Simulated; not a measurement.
## CaC₂ (C2/m, No. 12; cell taken from a computed entry)

Computed with PBE (plane waves, PAW).

Run with plane-wave cutoff 500 eV, scalar-relativistic PAW data made under PBE.

Cell: relaxed at this level.

- volume per atom = 16.34 Å³/atom

Note: the relaxation could not lower the start's symmetry, so the cell can be a saddle point above a distorted one.

Cost on a shared machine: very roughly 80 core-seconds.

The program is a code for electronic structure.
